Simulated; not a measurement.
Consider KI in the rock salt structure (space group Fm-3m, No. 225; a = 7.006 Å). Axes: x, y, z lie along the cube axes.

The change: biaxial strain +2.50 %, plane normal [111], relaxed out of plane (Cartesian); in-plane vectors clamped, the third vector and the atoms free.

Method: PBEsol (PAW, no spin-orbit coupling).

Give the band edges at the high-symmetry points of the new zone, measured from its valence-band maximum.


| point | valence edge (eV) | conduction edge (eV) |
|---|---|---|
| Γ | 0.00 | 3.73 |
| T | -0.53 | 5.26 |
| H₂ | -0.71 | 6.24 |
| H₀ | -0.71 | 6.24 |
| L | -0.35 | 5.32 |
| S₀ | -0.42 | 5.38 |
| S₂ | -0.42 | 5.38 |
| F | -0.40 | 4.73 |

The gap is 3.73 eV, direct at Γ.

Spin-orbit coupling, missing from the scalar runs, can matter with I. No phonon test of stability was made. Labels are those of the standard path for the cell's own space group.
